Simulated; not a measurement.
Terminations of the (111)A surface of zinc-blende InSb (In plane on top), measured from the surface '2x2 with 3 H on 4 top atoms'. Atoms come from or go to: H: ½ H2(g), I: ½ I2(g), In: tetragonal indium, O: ½ O2(g), Sb: rhombohedral Sb, Si: silicon. ΔE is the energy of forming the row's surface from that one (negative: more stable at these reservoirs); the vacuum level's shift is aligned on the shared bottom. No zero-point or thermal terms. These are constructed structures in small cells; real faces may alloy, dewet or reconstruct in larger ones, and not all known structures of the face are among them. Slabs of about 16 Å with all that they carry, Fermi-Dirac smearing of 0.025 eV. Bottom of the slabs: H caps. Relaxed from the named starts with such symmetry as they have, on meshes of like density; energies extrapolated to zero smearing; no spin-orbit coupling, no U. Spin-polarised runs, if any, are marked in brackets, and their order is one that fits the cell; the others ran without spin. A dash marks a value that is undefined for that row (no clear gap, or no work function of a gapped slab) or was not read reliably on its mesh.

All values below come from PBE (plane waves to 420 eV, PAW).

```tsv
surface	atoms added per 1x1	ΔE per 1x1 (eV)	shift of the vacuum level (eV)	work function (eV)
2x2 In vacancy	-0.75 H, -0.25 In	-0.10	-0.86	–
2x2 Si adatom at T4 [spin start, no net moment]	-0.75 H, +0.25 Si	0.35	-0.80	3.80
2x2 Si adatom at H3 [spin, 0.6 μB a cell]	-0.75 H, +0.25 Si	…	-0.71	–
OH on every top atom [spin start, no net moment]	+0.25 H, +1 O	-2.40	1.13	6.25
2x2 Sb adatom at H3	-0.75 H, +0.25 Sb	0.06	-0.46	–
2x2 with 3 H on 4 top atoms	none	0.00	0.00	–
I on every top atom [spin start, no net moment]	-0.75 H, +1 I	…	0.97	6.06
```

Complete the blanks.


- 2x2 Si adatom at H3 [spin, 0.6 μB a cell], ΔE per 1x1 (eV): 0.42
- I on every top atom [spin start, no net moment], ΔE per 1x1 (eV): -1.17
